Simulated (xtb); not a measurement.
xtb 6.7.1, GFN2-xTB: Pd(acac)2 (CC1=CC(C)=[O]->[Pd]2([O]1)[O]C(C)=CC(C)=[O]->2), 29 atoms. The geometry is a generated start, not checked to be a minimum at this level.

```
Quantity                                                                                                        Value
------------------------  -------------------------------------------------------------------------------------------
method                                                                                                       GFN2-xTB
--acc                                                                                                     1 (default)
--etemp (K)                                                                                             300 (default)
detailed input (--input)  none: ANC optimiser, Lindh (1995) Hessian, microcycle=20, maxdispl=1.0, hlow=0.01 (default)
basis functions                                                                                                    80
valence electrons                                                                                                  88
```

```xyz
29

Pd    -0.0005    -0.0062    -0.0038
C      3.6238    -2.3254     0.0124
C      2.7073    -1.1213     0.0052
C      3.2939     0.1470     0.0017
C      2.5910     1.3547    -0.0045
C      3.3869     2.6416    -0.0090
O      1.3339     1.4934    -0.0074
O      1.4690    -1.3788     0.0025
H      4.6686    -2.0354     0.0128
H      3.4113    -2.9284     0.8926
H      3.4148    -2.9372    -0.8624
H      4.3709     0.1978     0.0034
H      3.0957     3.2428     0.8495
H      4.4545     2.4545     0.0207
H      3.1400     3.2076    -0.9046
C     -3.6098     2.3292    -0.0133
C     -2.7029     1.1185    -0.0085
C     -3.2946    -0.1470    -0.0001
C     -2.5968    -1.3581     0.0044
C     -3.4001    -2.6402     0.0127
O     -1.3405    -1.5031     0.0016
O     -1.4623     1.3685    -0.0120
H     -4.6564     2.0468    -0.0387
H     -3.4141     2.9238     0.8765
H     -3.3763     2.9461    -0.8783
H     -4.3720    -0.1926     0.0034
H     -3.1293    -3.2241     0.8896
H     -4.4666    -2.4462     0.0183
H     -3.1394    -3.2283    -0.8646
```

Charge 0 and multiplicity 1 are set for this test and not shown to be the ground state.

The structure is relaxed from this start with --opt LEVEL for the levels crude, sloppy, loose, lax, normal, tight, vtight, extreme, once each. Up to the end of the extreme run atoms move by at most 0.91 Å along an axis.

Question: What is the loosest level that ends within 20 meV of the extreme run, and how many cycles does it take?

Answer: vtight: 90 cycles against 97, ending 0.0075 meV above.

| level | cycles | energy above the extreme run (meV) | gradient norm (eV/Å) |
|---|---|---|---|
| crude | 1 | 58 | 0.089 |
| sloppy | 1 | 58 | 0.089 |
| loose | 1 | 58 | 0.089 |
| lax | 1 | 58 | 0.089 |
| normal | 5 | 57 | 0.026 |
| tight | 8 | 57 | 0.0067 |
| vtight | 90 | under 0.01 | 0.0079 |
| extreme | 97 | — | 0.00088 |
